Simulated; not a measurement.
Consider this model of amorphous Si$_{24}$O$_{48}$Co. The frame is taken from the quench, at a set temperature of 300 K (mean kinetic temperature of the stretch 318 K), run with the CHGNet potential and a short-range wall. O atoms were pushed apart under 1.9 Å during the dynamics, to hinder bonds among them. The volume is set by the preparation, not predicted. It is a model cell: composition and starting density were chosen by hand, and all elements were melted together. The stretch lasted under a few ps.

```
CELL_PARAMETERS angstrom
     10.31790     0.00000     0.00000
      0.00000    10.31790     0.00000
      0.00000     0.00000    10.31790
ATOMIC_POSITIONS crystal
  Si 0.01569 0.38216 0.00947
  Si 0.73537 0.03212 0.19122
  Si 0.72212 0.94936 0.90049
  Si 0.51921 0.92542 0.38366
  Si 0.75634 0.78372 0.49299
  Si 0.38327 0.63647 0.74306
  Si 0.40703 0.71193 0.22877
  Si 0.63064 0.27712 0.30784
  Si 0.75331 0.47565 0.88896
  Si 0.07212 0.08438 0.68580
  Si 0.49210 0.10329 0.82498
  Si 0.07882 0.29696 0.25772
  Si 0.86724 0.72691 0.78066
  Si 0.06507 0.09523 0.91326
  Si 0.45510 0.83230 0.95535
  Si 0.14417 0.33258 0.53444
  Si 0.51653 0.34133 0.03172
  Si 0.42322 0.18575 0.52027
  Si 0.56753 0.51717 0.66450
  Si 0.25586 0.48233 0.11754
  Si 0.62134 0.54560 0.36977
  Si 0.03439 0.87137 0.46126
  Si 0.02856 0.00148 0.19834
  Si 0.10933 0.63028 0.62439
  O  0.06506 0.14464 0.24719
  O  0.43339 0.81277 0.10616
  O  0.79093 0.62770 0.87554
  O  0.42242 0.98174 0.90891
  O  0.51955 0.60532 0.26214
  O  0.60905 0.95923 0.25989
  O  0.64842 0.03613 0.79197
  O  0.12336 0.50180 0.02282
  O  0.97062 0.36979 0.16747
  O  0.87422 0.87315 0.44935
  O  0.84676 0.86749 0.85549
  O  0.46340 0.15259 0.67113
  O  0.71283 0.03809 0.03709
  O  0.94827 0.07744 0.79486
  O  0.42470 0.03541 0.45362
  O  0.72891 0.66170 0.39897
  O  0.38341 0.43403 0.03180
  O  0.88522 0.40174 0.92831
  O  0.07565 0.97751 0.56900
  O  0.09762 0.90486 0.31563
  O  0.56720 0.49600 0.50968
  O  0.07410 0.24030 0.97059
  O  0.63011 0.45181 0.99131
  O  0.08137 0.72402 0.49472
  O  0.27835 0.62533 0.19253
  O  0.51233 0.23172 0.91259
  O  0.69270 0.46028 0.73829
  O  0.21371 0.36759 0.21361
  O  0.52620 0.67846 0.68223
  O  0.54493 0.24075 0.43254
  O  0.87447 0.95985 0.21305
  O  0.61907 0.82238 0.92801
  O  0.06038 0.00118 0.04050
  O  0.52676 0.27113 0.17740
  O  0.05412 0.33647 0.40427
  O  0.02506 0.68760 0.75006
  O  0.26272 0.66186 0.65624
  O  0.63055 0.88253 0.49683
  O  0.10908 0.48253 0.59821
  O  0.79601 0.72184 0.64117
  O  0.74714 0.17189 0.27148
  O  0.29253 0.27765 0.51240
  O  0.42674 0.47777 0.73415
  O  0.69278 0.42063 0.30760
  O  0.17656 0.05507 0.80092
  O  0.41515 0.81053 0.35110
  O  0.07949 0.23423 0.64307
  O  0.37376 0.72137 0.87884
  Co 0.59807 0.86633 0.68575
```

All values below come from PBE, scalar-relativistic without spin-orbit coupling (plane waves to 420 eV, PAW). Sampling: the zone centre alone; Fermi-Dirac width 0.01 eV; collinear spin, started from moments on atoms; no Hubbard U, moments started parallel, and no other order was tried (at the end a net moment of 1.0 μB, with unpaired spins of both signs, a broken-symmetry state; no other order was tried). One k-point is coarse where levels lie close to the Fermi energy, as here: forces can move by some tenths of an eV/Å on a denser mesh.

Task: What static pressure (without the ions' kinetic part) does the frame have on this sampling and cutoff?

Result: -1.60 GPa

Task: What forces act on the atoms?

Result: 
```json
[
 {"atom": "Si1", "Fx": "0.06", "Fy": "0.33", "Fz": "2.56"},
 {"atom": "Si2", "Fx": "-0.13", "Fy": "0.14", "Fz": "1.52"},
 {"atom": "Si3", "Fx": "-1.81", "Fy": "-1.55", "Fz": "1.42"},
 {"atom": "Si4", "Fx": "-0.82", "Fy": "0.81", "Fz": "1.45"},
 {"atom": "Si5", "Fx": "0.37", "Fy": "-0.64", "Fz": "1.59"},
 {"atom": "Si6", "Fx": "0.98", "Fy": "0.20", "Fz": "1.66"},
 {"atom": "Si7", "Fx": "0.20", "Fy": "0.16", "Fz": "-1.00"},
 {"atom": "Si8", "Fx": "-0.54", "Fy": "-1.25", "Fz": "-2.54"},
 {"atom": "Si9", "Fx": "-1.66", "Fy": "1.00", "Fz": "-0.27"},
 {"atom": "Si10", "Fx": "-1.36", "Fy": "-0.84", "Fz": "-0.40"},
 {"atom": "Si11", "Fx": "1.50", "Fy": "-1.19", "Fz": "-1.45"},
 {"atom": "Si12", "Fx": "-0.78", "Fy": "1.62", "Fz": "-1.13"},
 {"atom": "Si13", "Fx": "0.88", "Fy": "0.01", "Fz": "0.49"},
 {"atom": "Si14", "Fx": "-0.58", "Fy": "-1.05", "Fz": "-0.35"},
 {"atom": "Si15", "Fx": "2.48", "Fy": "0.54", "Fz": "-1.40"},
 {"atom": "Si16", "Fx": "-1.34", "Fy": "0.86", "Fz": "1.22"},
 {"atom": "Si17", "Fx": "-0.38", "Fy": "0.58", "Fz": "-0.06"},
 {"atom": "Si18", "Fx": "1.10", "Fy": "-2.06", "Fz": "-0.12"},
 {"atom": "Si19", "Fx": "-0.41", "Fy": "0.63", "Fz": "0.30"},
 {"atom": "Si20", "Fx": "0.03", "Fy": "1.01", "Fz": "-1.19"},
 {"atom": "Si21", "Fx": "0.62", "Fy": "1.58", "Fz": "-0.19"},
 {"atom": "Si22", "Fx": "-0.13", "Fy": "-0.64", "Fz": "-1.63"},
 {"atom": "Si23", "Fx": "-0.32", "Fy": "-1.34", "Fz": "1.05"},
 {"atom": "Si24", "Fx": "0.54", "Fy": "3.69", "Fz": "0.26"},
 {"atom": "O25", "Fx": "0.45", "Fy": "-0.62", "Fz": "0.04"},
 {"atom": "O26", "Fx": "-0.50", "Fy": "-0.87", "Fz": "1.45"},
 {"atom": "O27", "Fx": "0.82", "Fy": "-0.06", "Fz": "0.73"},
 {"atom": "O28", "Fx": "-0.33", "Fy": "1.34", "Fz": "-0.52"},
 {"atom": "O29", "Fx": "0.54", "Fy": "-0.85", "Fz": "0.46"},
 {"atom": "O30", "Fx": "0.54", "Fy": "0.28", "Fz": "-0.58"},
 {"atom": "O31", "Fx": "-1.23", "Fy": "1.34", "Fz": "-0.24"},
 {"atom": "O32", "Fx": "0.56", "Fy": "-0.68", "Fz": "-0.76"},
 {"atom": "O33", "Fx": "-0.05", "Fy": "-0.49", "Fz": "-1.25"},
 {"atom": "O34", "Fx": "1.30", "Fy": "0.28", "Fz": "0.10"},
 {"atom": "O35", "Fx": "1.36", "Fy": "-0.62", "Fz": "-0.26"},
 {"atom": "O36", "Fx": "-0.65", "Fy": "0.25", "Fz": "1.05"},
 {"atom": "O37", "Fx": "0.54", "Fy": "-0.13", "Fz": "-1.33"},
 {"atom": "O38", "Fx": "1.09", "Fy": "0.94", "Fz": "0.49"},
 {"atom": "O39", "Fx": "-0.20", "Fy": "0.33", "Fz": "-0.30"},
 {"atom": "O40", "Fx": "-0.36", "Fy": "-0.51", "Fz": "-0.25"},
 {"atom": "O41", "Fx": "-0.29", "Fy": "-0.20", "Fz": "0.56"},
 {"atom": "O42", "Fx": "-0.48", "Fy": "-0.12", "Fz": "-0.85"},
 {"atom": "O43", "Fx": "0.13", "Fy": "0.81", "Fz": "0.63"},
 {"atom": "O44", "Fx": "-0.84", "Fy": "0.80", "Fz": "-0.92"},
 {"atom": "O45", "Fx": "-0.20", "Fy": "-0.06", "Fz": "-0.22"},
 {"atom": "O46", "Fx": "0.45", "Fy": "0.66", "Fz": "-0.36"},
 {"atom": "O47", "Fx": "0.75", "Fy": "-1.02", "Fz": "-0.23"},
 {"atom": "O48", "Fx": "-0.10", "Fy": "-0.50", "Fz": "0.83"},
 {"atom": "O49", "Fx": "0.12", "Fy": "-0.79", "Fz": "-0.20"},
 {"atom": "O50", "Fx": "-0.34", "Fy": "0.59", "Fz": "0.96"},
 {"atom": "O51", "Fx": "0.27", "Fy": "-1.03", "Fz": "0.17"},
 {"atom": "O52", "Fx": "0.80", "Fy": "-1.03", "Fz": "0.86"},
 {"atom": "O53", "Fx": "0.74", "Fy": "-0.34", "Fz": "-0.51"},
 {"atom": "O54", "Fx": "-0.04", "Fy": "0.71", "Fz": "0.64"},
 {"atom": "O55", "Fx": "0.27", "Fy": "0.51", "Fz": "-0.46"},
 {"atom": "O56", "Fx": "-1.43", "Fy": "0.68", "Fz": "0.16"},
 {"atom": "O57", "Fx": "0.24", "Fy": "-0.67", "Fz": "0.45"},
 {"atom": "O58", "Fx": "0.88", "Fy": "0.67", "Fz": "-0.40"},
 {"atom": "O59", "Fx": "0.50", "Fy": "0.05", "Fz": "1.89"},
 {"atom": "O60", "Fx": "-1.33", "Fy": "-0.11", "Fz": "-0.04"},
 {"atom": "O61", "Fx": "-1.41", "Fy": "0.59", "Fz": "-0.64"},
 {"atom": "O62", "Fx": "-0.83", "Fy": "-0.02", "Fz": "-1.03"},
 {"atom": "O63", "Fx": "0.29", "Fy": "-3.99", "Fz": "-1.00"},
 {"atom": "O64", "Fx": "-0.74", "Fy": "0.52", "Fz": "-1.79"},
 {"atom": "O65", "Fx": "-0.68", "Fy": "0.13", "Fz": "-0.20"},
 {"atom": "O66", "Fx": "0.25", "Fy": "0.08", "Fz": "-0.33"},
 {"atom": "O67", "Fx": "-0.03", "Fy": "0.46", "Fz": "0.21"},
 {"atom": "O68", "Fx": "0.21", "Fy": "0.14", "Fz": "0.22"},
 {"atom": "O69", "Fx": "0.96", "Fy": "0.33", "Fz": "1.10"},
 {"atom": "O70", "Fx": "-0.23", "Fy": "0.01", "Fz": "0.34"},
 {"atom": "O71", "Fx": "0.30", "Fy": "0.67", "Fz": "-1.15"},
 {"atom": "O72", "Fx": "-0.32", "Fy": "-0.84", "Fz": "-0.48"},
 {"atom": "Co73", "Fx": "-0.25", "Fy": "-0.24", "Fz": "1.16"}
]
```
(forces in eV/Å)
